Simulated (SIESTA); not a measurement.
Input and output of a self-consistent single point for Sb₂Te₃ (R-3m, 5 atoms in the cell) (SIESTA).

Method of the run: SIESTA with GGA PBE, numerical atomic orbitals DZP, PseudoDojo PBE standard norm-conserving potentials (rewritten from UPF to PSML).

```xyz
5
Lattice="2.1735 1.2549 10.6984 -2.1735 1.2549 10.6984 0.0000 -2.5097 10.6984" Properties=species:S:1:pos:R:3 pbc="T T T"
Sb     0.0000     0.0000    19.3919
Sb     0.0000     0.0000    12.7033
Te     0.0000     0.0000    25.1159
Te     0.0000     0.0000     6.9793
Te     0.0000     0.0000     0.0000
```

Reference input (self-consistent single point, DFT, GGA PBE, numerical atomic orbitals DZP, PseudoDojo PBE standard norm-conserving potentials (rewritten from UPF to PSML)): XC.functional = GGA; XC.authors = PBE; potentials = PseudoDojo PBE standard; PAO.BasisSize = DZP; PAO.EnergyShift = 0.01 Ry; MeshCutoff = 400 Ry; kgrid.MonkhorstPack = 4 4 4; OccupationFunction = MP; OccupationMPOrder = 0; ElectronicTemperature = 2320.9 K; MaxSCFIterations = 150; SCF.Mixer.Method = Pulay. This run's input differs from it in these lines:

```diff
@@ -31,5 +31,5 @@
 %block kgrid.MonkhorstPack
-    4   0   0  0.0
-    0   4   0  0.0
-    0   0   4  0.0
+    5   0   0  0.0
+    0   5   0  0.0
+    0   0   5  0.0
 %endblock kgrid.MonkhorstPack
```

Output (repeated stretches shortened):

```
        iscf     Eharris(eV)        E_KS(eV)     FreeEng(eV)     dDmax    Ef(eV) dHmax(eV)
   scf:    1   -13503.616259   -13497.040625   -13497.041298  0.508848 -2.949841  5.277971
   scf:    2   -13498.012485   -13497.666850   -13497.668039  0.061485 -3.029596  3.602925
   scf:    3   -13498.048935   -13497.870746   -13497.872329  0.033195 -3.102010  2.656884
   scf:    4   -13498.122626   -13498.064072   -13498.066965  0.101227 -3.300746  1.305881
   scf:    5   -13498.085189   -13498.094636   -13498.096881  0.036490 -3.396120  0.596435
   [... 4 lines left out ...]
   scf:   10   -13498.105674   -13498.105684   -13498.108005  0.000362 -3.388216  0.006627
   scf:   11   -13498.105686   -13498.105686   -13498.108007  0.000127 -3.388049  0.002922
   scf:   12   -13498.105685   -13498.105685   -13498.108007  0.000033 -3.388027  0.002796
   scf:   13   -13498.105686   -13498.105686   -13498.108008  0.000059 -3.388032  0.000020
SCF Convergence by DM+H criterion
max |DM_out - DM_in|         :     0.0000589613
max |H_out - H_in|      (eV) :     0.0000196611
SCF cycle converged after 13 iterations

Using DM_out to compute the final energy and forces

siesta: E_KS(eV) =           -13498.1057

siesta: E_KS - E_eggbox =    -13498.1057

siesta: Atomic forces (eV/Ang):
     1    0.000000    0.000000    0.232558
     2    0.000000   -0.000000   -0.232558
     3   -0.000000    0.000001    0.393515
     4    0.000000   -0.000001   -0.393515
     5   -0.000000    0.000000    0.000000
   Tot   -0.000000   -0.000000    0.000000
   Max    0.393515
   Res    0.166908    sqrt( Sum f_i^2 / 3N )
   Max    0.393515    constrained

Stress tensor Voigt[x,y,z,yz,xz,xy] (kbar):        5.70        5.70        4.02       -0.00        0.00        0.00
   [... lines left out ...]
siesta: FreeEng =    -13498.108008
   [... lines left out ...]
siesta:     0.003558    0.000000    0.000000
siesta:     0.000000    0.003558   -0.000000
siesta:     0.000000   -0.000000    0.002512

siesta: Cell volume =        175.073566 Ang**3

siesta: Pressure (static):
siesta:                Solid            Molecule  Units
siesta:          -0.00003495         -0.00021521  Ry/Bohr**3
siesta:          -0.00320918         -0.01975935  eV/Ang**3
siesta:          -5.14166683        -31.65796542  kBar
```

The run converged in 13 iterations. Against the reference run the free energy stays essentially unchanged (within 1 meV/atom), the pressure moves little (-0.55 to -0.51 GPa), the largest force goes from 0.336 to 0.394 eV/Å and the gap on the mesh moves little (0.317 to 0.319 eV).

The starting cell comes from a database of computed structures (which also holds hypothetical and non-ambient phases and stackings), without a prior relaxation at this level. Its lattice was rescaled by a random factor within 2.5 % of one. Spin-orbit coupling is off. Values carry the incompleteness of an atom-centred basis.

Cost on one core of a shared machine: roughly 3 min.
